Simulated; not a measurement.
The density of states at the Fermi level in a series of structures.

Cell A: Ta2N (anti-CdI2 type, P-3m1), 3 atoms in the cell; this is a cell whose start was taken from, or built on, an entry of a structure database, and that this text hasn't matched to a measured one, k-point mesh 12×12×8 on the run's own vectors.
```xyz
3
Lattice="3.1054 0.0000 0.0000 -1.5527 2.6894 0.0000 0.0000 0.0000 4.8721" Properties=species:S:1:pos:R:3 pbc="T T T"
Ta     1.5527     0.8965     3.6339
Ta     0.0000     1.7929     1.2382
N      0.0000     0.0000     0.0000
```

Cell B: TaN (rock salt, Fm-3m), 2 atoms in the cell, k-point mesh 14×14×14 on the run's own vectors.
```xyz
2
Lattice="0.0000 2.2086 2.2086 2.2086 0.0000 2.2086 2.2086 2.2086 0.0000" Properties=species:S:1:pos:R:3 pbc="T T T"
Ta     2.2086     2.2086     2.2086
N      0.0000     0.0000     0.0000
```

Cell C: Ta3N5 (Cmcm), 16 atoms in the cell, k-point mesh 10×10×4 on the run's own vectors.
```xyz
16
Lattice="-3.9007 0.0000 0.0000 1.9503 -5.1522 0.0000 0.0000 0.0000 10.3397" Properties=species:S:1:pos:R:3 pbc="T T T"
Ta     0.0000    -2.0368     7.7548
Ta    -1.9503    -3.1154     2.5849
Ta    -1.9503    -3.7776     9.7243
Ta     0.0000    -1.3746     0.6154
Ta     0.0000    -1.3746     4.5544
Ta    -1.9503    -3.7776     5.7853
N      0.0000    -0.4834     9.1063
N     -1.9503    -4.6688     1.2334
N     -1.9503    -4.6688     3.9364
N      0.0000    -0.4834     6.4033
N     -1.9503    -1.9725     0.7641
N      0.0000    -3.1797     9.5756
N      0.0000    -3.1797     5.9340
N     -1.9503    -1.9725     4.4057
N      0.0000    -2.4387     2.5849
N     -1.9503    -2.7135     7.7548
```

Plane-wave PAW calculations with the program, its default PAW set, cutoff 500 eV. The structures are at rest with PBE; other levels are single points on them. Neutral cells; Fermi-Dirac smearing of at most 0.05 eV in the solids, energies taken to zero width. The lattices are those relaxed with PBE, so at other levels the solids can be strained. The structures are the rest points that the relaxations reached, not proven lowest. Spin-orbit coupling is left out. A dispersion term ran beside these levels; it doesn't touch the electrons. Both spins, broadened by a Gaussian of 0.2 eV on the run's mesh.

Question: What does r2SCAN give for the density of states at the Fermi level of each cell (states/eV per atom)?

Answer: 
| system | r2SCAN |
|---|---|
| A | 0.41 |
| B | 0.42 |
| C | 0 (gapped) |

With r2SCAN C is gapped, while A and B are metals with nearly the same value, too close to rank on these k-point meshes.
